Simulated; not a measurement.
# Step by step: energy of one form of PbO2 over another

Subject: the energy of one form of PbO2 over another. The value is E(A) − E(B), in meV per atom.

A: PbO2 (Pa-3), 12 atoms in the cell; this is a structure built by hand that this text hasn't matched to a measured one; metallic (partly filled levels) with PBE.
```
PbO2
1.0
    5.45237     0.00000     0.00000
    0.00000     5.45237     0.00000
    0.00000     0.00000     5.45237
Pb O
4 8
Direct
  0.00000   0.00000   0.00000
  0.50000   0.00000   0.50000
  0.00000   0.50000   0.50000
  0.50000   0.50000   0.00000
  0.33609   0.33609   0.33609
  0.16391   0.66391   0.83609
  0.66391   0.83609   0.16391
  0.83609   0.16391   0.66391
  0.66391   0.66391   0.66391
  0.83609   0.33609   0.16391
  0.33609   0.16391   0.83609
  0.16391   0.83609   0.33609
```

B: PbO2 (rutile, P4₂/mnm), 6 atoms in the cell; metallic (partly filled levels) with PBE. Conventional cell: a = 5.080 Å, b = 5.080 Å, c = 3.444 Å, α = 90.00°, β = 90.00°, γ = 90.00°.

Setting: static, neutral cells (PAW) whose structures rest at the PBE level. The program runs with its default PAW set. Other levels take these structures. The lattices are those relaxed with PBE, so at other levels the solids can be strained, which adds to the spread. A dispersion term (D3(BJ), or D4 for r2SCAN) was computed beside these levels and is taken off wherever the name lacks it. The runs are scalar-relativistic, without spin-orbit coupling.

Total energies of the cells in eV, at zero smearing width. They compare only within one column; the weights balance every element.

```json
[
 {"cell": "A: PbO2 (Pa-3)", "atoms": "12", "weight": "+1", "PBE": "-52154.35816", "PBE+D3(BJ)": "-52157.03850"},
 {"cell": "B: PbO2 (rutile)", "atoms": "6", "weight": "−2", "PBE": "-26077.45778", "PBE+D3(BJ)": "-26078.67312"}
]
```

PBE: (-52154.35816) − 2 × (-26077.45778) = 0.557 eV; dividing by 12 atoms gives 46 meV/atom.

PBE+D3(BJ): (-52157.03850) − 2 × (-26078.67312) = 0.308 eV; dividing by 12 atoms gives 26 meV/atom.

What follows from the PBE value: Against the thermal energy at 300 K, k_BT = 25.9 meV, the difference of 46.5 meV per atom is 1.8 k_BT. To turn the order at 1000 K, where k_BT = 86.2 meV, the higher one would need 0.54 k_B per atom more entropy.
